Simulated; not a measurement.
Response to strain in GaN

Consider GaN in the wurtzite structure (space group P6_3mc, No. 186; a = 3.219 Å, c = 5.244 Å). Axes: x lies along a and z along c of the hexagonal cell.

Strains are applied to the cell and any free atomic positions relax; under biaxial strain the out-of-plane vector relaxes too.

Level of theory: PBE/PAW, no spin-orbit coupling, earlier PAW set.

Notes on the quantities. energy relative to the base: free energy F.

```tsv
variant	band gap	energy relative to the base	electron mass	volume per atom
base	1.71 eV	0 meV/atom	0.14 mₑ along c, 0.16 mₑ across (at Γ)	11.76 Å³
biaxial strain −2.25 %, plane normal [001], relaxed out of plane	1.79 eV	–	0.15 mₑ out of plane, 0.18 mₑ in plane (at Γ)	11.35 Å³
isotropic strain +2.28 %	1.26 eV	+27 meV/atom	0.11 mₑ along c, 0.12 mₑ across (at Γ)	12.58 Å³
uniaxial strain ε_xx = −4.99 %	1.74 eV	+32 meV/atom	0.16 mₑ along z, 0.18 mₑ across (at Γ)	11.17 Å³
uniaxial strain ε_yy = +0.16 %	1.70 eV	0.0 meV/atom	0.14 mₑ along z, 0.16 mₑ across (at Γ)	11.78 Å³
tensor shear ε_yz = −2.06 %	1.60 eV	+5.6 meV/atom	0.14 mₑ along z, 0.16 mₑ across (at Γ)	11.76 Å³
```

Effective masses come from finite differences of ±0.01 Å⁻¹. Gaps are read on the SCF mesh and a high-symmetry path. Stability against distortions was not tested.
